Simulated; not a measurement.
# A computed series for GaAs: response to strain

Consider GaAs in the zinc blende structure (space group F-43m, No. 216).

```
GaAs
1.0
    0.00000     2.80140     2.80140
    2.80140     0.00000     2.80140
    2.80140     2.80140     0.00000
Ga As
1 1
Direct
  0.00000   0.00000   0.00000
  0.25000   0.25000   0.25000
```

Cartesian axes are those of the cell as printed.

Strains are applied to the cell and any free atomic positions relax; under biaxial strain the out-of-plane vector relaxes too.

Computed with Kohn–Sham DFT with the LDA functional, run with PAW and 420 eV plane waves, no SOC.

Computed cases, in order: biaxial strain −2.50 %, plane normal [111], relaxed out of plane; biaxial strain −2.08 %, plane normal [111], relaxed out of plane; biaxial strain −1.67 %, plane normal [111], relaxed out of plane; biaxial strain −1.25 %, plane normal [111], relaxed out of plane; biaxial strain −0.83 %, plane normal [111], relaxed out of plane; biaxial strain −0.42 %, plane normal [111], relaxed out of plane; the unstrained base; biaxial strain +0.42 %, plane normal [111], relaxed out of plane; biaxial strain +0.83 %, plane normal [111], relaxed out of plane; biaxial strain +2.08 %, plane normal [111], relaxed out of plane; biaxial strain +2.50 %, plane normal [111], relaxed out of plane.

Problem. Between which two neighbouring cases does the gap turn between direct and indirect?

Solution. Between biaxial strain +0.83 %, plane normal [111], relaxed out of plane (0.33 eV, direct at Γ) and biaxial strain +2.08 %, plane normal [111], relaxed out of plane (0.16 eV, indirect, Γ–S₀ (7 % along) → Γ). The whole series: biaxial strain −2.50 %, plane normal [111], relaxed out of plane: 0.61 eV, direct at Γ; biaxial strain −2.08 %, plane normal [111], relaxed out of plane: 0.60 eV, direct at Γ; biaxial strain −1.67 %, plane normal [111], relaxed out of plane: 0.59 eV, direct at Γ; biaxial strain −1.25 %, plane normal [111], relaxed out of plane: 0.57 eV, direct at Γ; biaxial strain −0.83 %, plane normal [111], relaxed out of plane: 0.55 eV, direct at Γ; biaxial strain −0.42 %, plane normal [111], relaxed out of plane: 0.52 eV, direct at Γ; the unstrained base: 0.49 eV, direct at Γ; biaxial strain +0.42 %, plane normal [111], relaxed out of plane: 0.41 eV, direct at Γ; biaxial strain +0.83 %, plane normal [111], relaxed out of plane: 0.33 eV, direct at Γ; biaxial strain +2.08 %, plane normal [111], relaxed out of plane: 0.16 eV, indirect, Γ–S₀ (7 % along) → Γ; biaxial strain +2.50 %, plane normal [111], relaxed out of plane: 0.13 eV, indirect, Γ–S₀ (7 % along) → Γ.

No phonon test of stability was made. The zero or small gap of GaAs under biaxial strain +2.08 %, plane normal [111], relaxed out of plane and GaAs under biaxial strain +2.50 %, plane normal [111], relaxed out of plane can change with the level of theory. k-point labels follow each cell's own Brillouin zone.
